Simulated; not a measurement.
## (Sn)6/(GaSb)8 zinc blende (110) superlattice on GaSb (the substrate's cell is 0.3 % off cubic on its mesh, so the two in-plane strains differ)

A (110) superlattice of 6 layers of Sn and 8 of GaSb (both in the zinc blende type), in-plane lattice that of GaSb; the cell holds Sn12Ga8Sb8; the substrate's cell, relaxed on its own mesh, departs from cubic by 0.3 %. Offsets are the edge of GaSb less that of Sn.

Values marked by level come from PBE (plane waves to 420 eV, PAW); HSE06 (plane waves to 420 eV, PAW); HSE06 with spin-orbit coupling (plane waves to 420 eV, PAW). Geometries and values that name no level are of the first. Values not marked SOC have no spin–orbit coupling. Its k-point mesh 7×5×1, Fermi–Dirac width 0.01 eV. HSE06 ran on meshes of its own (4×3×1, 5×3×4, 5×3×5); its edges and gaps are taken over the mesh and over extra points off it, mostly where PBE has its edges.

- period: 32.55 Å
- in-plane lattice vector: 4.400 Å
- strain of bulk Sn held on this lattice, in plane and along the normal: -6.55 and -6.87 %, then +6.53 %
- PBE gap of the superlattice over the mesh and listed points off it: closed, bands overlapping by 0.5 eV
- HSE06 gap of the superlattice over the mesh and listed points off it: closed, bands overlapping by 0.4 eV
- HSE06+SOC gap of the superlattice over the mesh and listed points off it: closed, bands overlapping by 0.4 eV
- valence offset with the HSE06 line-up: -0.71 eV (not an offset between two gapped materials: bulk Sn held on this lattice is a semimetal in HSE06, its bands overlapping by 0.4 eV on the mesh)

```yaml
crystal:
  lattice:
    - [4.39963, 0.00000, 0.00000]
    - [0.00000, 6.20110, 0.00000]
    - [0.00000, 0.00000, 32.54625]
  atoms:
    - { symbol: Sn, position: [0.00000, 0.98949, 0.00041] }
    - { symbol: Sn, position: [0.50000, 0.26781, 0.99613] }
    - { symbol: Sn, position: [0.50000, 0.47387, 0.07428] }
    - { symbol: Sn, position: [0.00000, 0.75254, 0.07567] }
    - { symbol: Sn, position: [0.00000, 0.97766, 0.15200] }
    - { symbol: Sn, position: [0.50000, 0.25546, 0.15129] }
    - { symbol: Sn, position: [0.50000, 0.47766, 0.22797] }
    - { symbol: Sn, position: [0.00000, 0.75546, 0.22868] }
    - { symbol: Sn, position: [0.00000, 0.97387, 0.30570] }
    - { symbol: Sn, position: [0.50000, 0.25254, 0.30431] }
    - { symbol: Sn, position: [0.50000, 0.48949, 0.37957] }
    - { symbol: Sn, position: [0.00000, 0.76781, 0.38385] }
    - { symbol: Ga, position: [0.00000, 0.00122, 0.45268] }
    - { symbol: Sb, position: [0.50000, 0.24834, 0.45471] }
    - { symbol: Ga, position: [0.50000, 0.50787, 0.52125] }
    - { symbol: Sb, position: [0.00000, 0.75592, 0.52078] }
    - { symbol: Ga, position: [0.00000, 0.00498, 0.58857] }
    - { symbol: Sb, position: [0.50000, 0.25488, 0.58847] }
    - { symbol: Ga, position: [0.50000, 0.50492, 0.65616] }
    - { symbol: Sb, position: [0.00000, 0.75503, 0.65618] }
    - { symbol: Ga, position: [0.00000, 0.00492, 0.72382] }
    - { symbol: Sb, position: [0.50000, 0.25503, 0.72380] }
    - { symbol: Ga, position: [0.50000, 0.50498, 0.79141] }
    - { symbol: Sb, position: [0.00000, 0.75488, 0.79150] }
    - { symbol: Ga, position: [0.00000, 0.00787, 0.85873] }
    - { symbol: Sb, position: [0.50000, 0.25592, 0.85920] }
    - { symbol: Ga, position: [0.50000, 0.50122, 0.92730] }
    - { symbol: Sb, position: [0.00000, 0.74834, 0.92527] }
```
